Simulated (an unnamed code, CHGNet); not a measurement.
For SnS₂ (P6₃mc, No. 186; cell taken from a computed entry), the machine-learned potential CHGNet 0.3.0 (trained on PBE and PBE+U data) gives:

```
Property               Result
-------------------  --------
lattice parameter a   3.727 Å
c axis length        12.751 Å
```

What does PBEsol (unnamed code, PAW) give for the same quantities?


- lattice constant a: 3.651 Å (drops by 2.0 %)
- lattice parameter c: 12.157 Å (drops by 4.7 %)

Changes are worked out from the printed values.

Unless a cell is named, each level is at its own relaxed cell (CHGNet 0.3.0 25.57, PBEsol 23.39 Å³/atom).

Caveats: the relaxation could not lower the start's symmetry, so the cell can be a saddle point above a distorted one (CHGNet 0.3.0). The unnamed code's density-functional and Hartree–Fock values are scalar-relativistic unless marked +SOC, with PAW data made under PBE.
